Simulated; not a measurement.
The reference is WC (space group P-6m2, No. 187; a = 2.8985 Å, c = 2.8277 Å).

The other end (x = 1) is WGe (space group P-6m2, No. 187; a hypothetical phase, not in the database extracts checked): 15.61 Å³/atom, gap zero; this end may not be an ambient phase.

Calculations: PBEsol (PAW, no spin-orbit coupling).

Base values:

- Volume per atom = 10.29 Å³

One thing is altered: Ge replaces 50.0 % of the C, ordered in a cell of 8 atoms (starting symmetry Pmc2_1) and fully relaxed.

Tabulated Pauling electronegativity and covalent radius: C 2.55, 0.76 Å; Ge 2.01, 1.20 Å.

Starting cell:

```yaml
crystal:
  lattice:
    - [0.00000, 0.00000, -3.05308]
    - [0.00000, -5.42039, 0.00000]
    - [-6.25893, 0.00000, 0.00000]
  atoms:
    - { symbol: W, position: [0.00000, 0.00000, 0.00000] }
    - { symbol: W, position: [0.00000, 0.00000, 0.50000] }
    - { symbol: W, position: [0.00000, 0.50000, 0.75000] }
    - { symbol: W, position: [0.00000, 0.50000, 0.25000] }
    - { symbol: Ge, position: [0.50000, 0.83333, 0.75000] }
    - { symbol: C, position: [0.50000, 0.83333, 0.25000] }
    - { symbol: C, position: [0.50000, 0.33333, 0.50000] }
    - { symbol: Ge, position: [0.50000, 0.33333, 0.00000] }
```

Q: Predict the new mixing energy and volume per atom.

A: The mixing energy amounts to +0.20 eV/atom (to 0.01 eV only: unlike meshes or grids) (against an end that may be hypothetical); the volume per atom increases by 2.906 Å³, from 10.29 Å³ to 13.19 Å³.

These are small ordered cells, not random alloys; other orderings at the same x differ. No phonon test of stability was made. The final runs are not spin-polarised.
